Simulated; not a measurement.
Spinel CdAl2O4, treated with PBE-D3(BJ) (plane waves, PAW).

Run with plane-wave cutoff 520 eV, 8×8×8 k mesh, Fermi–Dirac smearing 0.01 eV, scalar-relativistic PAW data made under PBE.

The direct gap at Γ against volume; x = 100 ln(V/10.621 Å³). One gap is withheld.

```tsv
V (Å³/atom)	x	gap (eV)
10.196	-4.08	?
10.409	-2.02	2.903
10.621	0.00	2.797
10.834	1.99	2.693
11.046	3.92	2.590
```

Fit a straight line to the rows shown, give the volume deformation potential and predict the withheld gap.

Means of the 4 rows: x̄ = 0.972, ȳ = 2.7458 eV. Σ(x − x̄)(y − ȳ) = -1.0332 and Σ(x − x̄)² = 19.624, so the slope is -0.0526 eV per unit of x, and dE_g/d ln V = -5.3 eV. At x = -4.08: 2.7458 + (-0.0526) × (-4.08 − (0.972)) = 3.012 eV. The run gives 3.011 eV, 0.001 eV below the line.

Spin–orbit coupling is not included.
